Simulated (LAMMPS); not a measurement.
MD of liquid Si at zero pressure, 1728 atoms, melted from the diamond structure; each row is its own run.

All values are model results, not measurements: classical MD, pair style tersoff, file SiCGe.tersoff (SiCGe.tersoff-Si(D)-Ge), run in LAMMPS.

```csv
T (K),D(Si) (cm²/s)
2110,3.35e-6
2360,1.21e-5
2700,3.28e-5
```

**Question.** Fit an Arrhenius law, ln y = a + b / x, to these rows (x is the first column, y the second) and predict the run at x = 2190.

**Answer.** Least squares gives a = -2.1213 and b = -21990. The slope times kB gives an activation energy of 1.90 eV. At x = 2190 the fit predicts 5.21e-6 cm²/s. The run itself gave (4.5 ± 0.1) × 10^-6 cm²/s, so the fit is 15 % high.

Caution (rows 2110; 2190): enthalpy drifts during the constant-pressure average: a transition or slow ageing. The liquid was not fully at equilibrium there, so its D can depend on the run's length and history, and the fitted activation energy is only an apparent one.

Caution: a run this short can hold a crystal over, or a liquid under, the potential's own melting point, which these runs don't give.

Errors of D are the spread over four groups of atoms in one short run; a floor of about 5 %, a picked value, is safer.
